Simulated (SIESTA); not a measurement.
SIESTA run on the (001) slab of Mg (cut from a parent of space group no. 166; 9 atoms in the cell): self-consistent single point.

Level of theory: GGA PBEsol, numerical atomic orbitals DZP, PseudoDojo PBEsol standard norm-conserving potentials (rewritten from UPF to PSML) in SIESTA.

The change in words: vacuum of 12 angstrom (first run: 14 Å). Reference geometry:
```
CELL_PARAMETERS angstrom
      3.17583     0.00000     0.00000
     -1.58792     2.75035     0.00000
      0.00000     0.00000    34.48470
ATOMIC_POSITIONS crystal
  Mg 0.00000 0.00000 0.72261
  Mg 0.33333 0.66667 0.64821
  Mg 0.00000 0.00000 0.57440
  Mg 0.66667 0.33333 0.27739
  Mg 0.00000 0.00000 0.20299
  Mg 0.66667 0.33333 0.79701
  Mg 0.33333 0.66667 0.50000
  Mg 0.66667 0.33333 0.42560
  Mg 0.33333 0.66667 0.35178
```

Reference input (self-consistent single point, DFT, GGA PBEsol, numerical atomic orbitals DZP, PseudoDojo PBEsol standard norm-conserving potentials (rewritten from UPF to PSML)): XC.functional = GGA; XC.authors = PBEsol; potentials = PseudoDojo PBEsol standard; PAO.BasisSize = DZP; PAO.EnergyShift = 0.01 Ry; MeshCutoff = 300 Ry; kgrid.MonkhorstPack = 11 11 1; OccupationFunction = MP; OccupationMPOrder = 0; ElectronicTemperature = 100 meV; MaxSCFIterations = 150; SCF.Mixer.Method = Pulay. This run's input differs from it in these lines:

```diff
@@ -13,3 +13,3 @@
     -1.587917000    2.750353000    0.000000000
-     0.000000000    0.000000000   34.484700000
+     0.000000000    0.000000000   32.484670000
 %endblock LatticeVectors
@@ -17,11 +17,11 @@
 %block AtomicCoordinatesAndAtomicSpecies
-     0.000000000    0.000000000   24.919092521  1
-    -0.000001588    1.833569583   22.353499810  1
-     0.000000000    0.000000000   19.807908226  1
-     1.587918588    0.916783417    9.565607479  1
-     0.000000000    0.000000000    7.000014768  1
-     1.587918588    0.916783417   27.484685232  1
-    -0.000001588    1.833569583   17.242315515  1
-     1.587918588    0.916783417   14.676722805  1
-    -0.000001588    1.833569583   12.131096735  1
+     0.000000000    0.000000000   23.919079730  1
+    -0.000001588    1.833569583   21.353472978  1
+     0.000000000    0.000000000   18.807909267  1
+     1.587918588    0.916783417    8.565590270  1
+     0.000000000    0.000000000    6.000016003  1
+     1.587918588    0.916783417   26.484653997  1
+    -0.000001588    1.833569583   16.242302515  1
+     1.587918588    0.916783417   13.676695763  1
+    -0.000001588    1.833569583   11.131067084  1
 %endblock AtomicCoordinatesAndAtomicSpecies
```

Log, with long lists cut:

```
        iscf     Eharris(eV)        E_KS(eV)     FreeEng(eV)     dDmax    Ef(eV) dHmax(eV)
   scf:    1   -14498.529787   -14514.953234   -14514.963708  0.733990 -2.930918  4.695472
   scf:    2   -14512.951523   -14514.508942   -14514.519992  0.066218 -2.900003  9.809359
   scf:    3   -14515.306478   -14515.118059   -14515.128545  0.052404 -2.924851  3.830644
   scf:    4   -14515.157124   -14515.139653   -14515.150043  0.019354 -2.943011  4.120984
   scf:    5   -14515.360349   -14515.274906   -14515.284995  0.066584 -3.085607  1.162118
   [... 9 lines left out ...]
   scf:   15   -14515.292965   -14515.292963   -14515.302841  0.000106 -3.110485  0.003314
   scf:   16   -14515.292968   -14515.292965   -14515.302841  0.000077 -3.110434  0.000977
   scf:   17   -14515.292966   -14515.292965   -14515.302841  0.000028 -3.110443  0.001268
   scf:   18   -14515.292965   -14515.292965   -14515.302841  0.000009 -3.110457  0.000702
SCF Convergence by DM+H criterion
max |DM_out - DM_in|         :     0.0000094267
max |H_out - H_in|      (eV) :     0.0007018505
SCF cycle converged after 18 iterations

Using DM_out to compute the final energy and forces

siesta: E_KS(eV) =           -14515.2930

siesta: E_KS - E_eggbox =    -14515.2930

siesta: Atomic forces (eV/Ang):
     1    0.000000   -0.000000   -0.039159
     2    0.000023   -0.000013    0.062395
     3   -0.000019    0.000011   -0.088361
     4   -0.000009    0.000006    0.038889
     5    0.000010   -0.000006   -0.154423
     6   -0.000013    0.000008    0.154393
     7    0.000024   -0.000014    0.000423
     8    0.000012   -0.000007    0.088028
     9   -0.000012    0.000007   -0.062220
   Tot    0.000017   -0.000008   -0.000036
   Max    0.154423
   Res    0.052370    sqrt( Sum f_i^2 / 3N )
   [... lines left out ...]
siesta: FreeEng =    -14515.302841
siesta: Cell volume =        283.742696 Ang**3
siesta:           9.38208480          4.20949472  kBar
   [... lines left out ...]
     2    -0.015306   10.015306  Mg
     3    -0.006466   10.006466  Mg
     4     0.007863    9.992137  Mg
     5     0.012267    9.987733  Mg
     6     0.012264    9.987736  Mg
     7     0.003292    9.996708  Mg
     8    -0.006465   10.006465  Mg
     9    -0.015311   10.015311  Mg
 Total    -0.000000

siesta: Electric dipole (a.u.)  =    0.000000   -0.000000   -0.000031
siesta: Electric dipole (Debye) =    0.000000   -0.000000   -0.000080
```

The run converged in 18 iterations. Against the reference run the free energy rises by 1.3 meV/atom and the largest force goes from 0.177 to 0.154 eV/Å. These shifts don't measure the effect of the vacuum alone: both cells have 360 real-space mesh points along z, so the mesh spacing and the atoms' places on the mesh change too (egg-box effect). The forces on the third and fourth layers from each face change more than those on the outermost ones, which points to the mesh.

The starting cell comes from a database of computed structures (which also holds hypothetical and non-ambient phases and stackings), without a prior relaxation at this level. It is a nine-layer stacking of close-packed planes, not the hcp structure that Mg has at ambient conditions. The slab is cut from that crystal, and its faces are unrelaxed. Its lattice was rescaled by up to half a per cent. Values carry the incompleteness of an atom-centred basis.

Cost on one core of a shared machine: roughly 30 s.
